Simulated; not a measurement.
Sr, alloy series

Take Sr in the fcc (Cu type) structure (space group Fm-3m, No. 225) as the base.

```yaml
crystal:
  lattice:
    - [0.00000, 3.05008, 3.05008]
    - [3.05008, 0.00000, 3.05008]
    - [3.05008, 3.05008, 0.00000]
  atoms:
    - { symbol: Sr, position: [0.00000, 0.00000, 0.00000] }
```

The other end (x = 1) is Mg in the fcc (Cu type) structure (space group Fm-3m, No. 225; a model cell, its experimental status unchecked): 22.77 Å³/atom, gap zero; this end may not be an ambient phase.

Mg replaces a fraction x of Sr; each row is one arrangement (x, atoms in the cell, starting space group or random), fully relaxed.

Computed with plane-wave PAW DFT at the r2SCAN level (unnamed code 500 eV), spin-orbit coupling left out, earlier PAW set.

Notes on the quantities. deviation of the volume from the linear: Vegard-type) interpolation.

| variant | shortest interatomic distance | density | deviation of the volume from the linear |
|---|---|---|---|
| base | 4.313 Å | 2.56 g/cm³ | – |
| x(Mg) = 0.25, 4 atoms, Pmmm | 3.638 Å | 2.54 g/cm³ | -2.7 % |
| x(Mg) = 0.25, 4 atoms, Pm-3m | 4.017 Å | 2.60 g/cm³ | -5.0 % |
| x(Mg) = 0.25, 4 atoms, R-3m | 3.641 Å | 2.44 g/cm³ | +1.3 % |
| x(Mg) = 0.5, 2 atoms, R-3m | 3.670 Å | 2.32 g/cm³ | +0.9 % |
| x(Mg) = 0.667, 3 atoms, I4/mmm | 3.120 Å | 2.38 g/cm³ | -6.9 % |
| x(Mg) = 0.75, 4 atoms, Pm-3m | ? | 2.20 g/cm³ | ? |

**Question.** Complete the table.

**Answer.** 
- x(Mg) = 0.75, 4 atoms, Pm-3m, shortest interatomic distance: 3.498 Å
- x(Mg) = 0.75, 4 atoms, Pm-3m, deviation of the volume from the linear: -3.2 %

These are small ordered cells, not random alloys; other orderings at the same x differ. Stability against distortions was not tested. Under x(Mg) = 0.25, 4 atoms, Pmmm and x(Mg) = 0.667, 3 atoms, I4/mmm the cell changed shape so far that it is another structure. This is not the structure that Mg has at room temperature and ambient pressure.
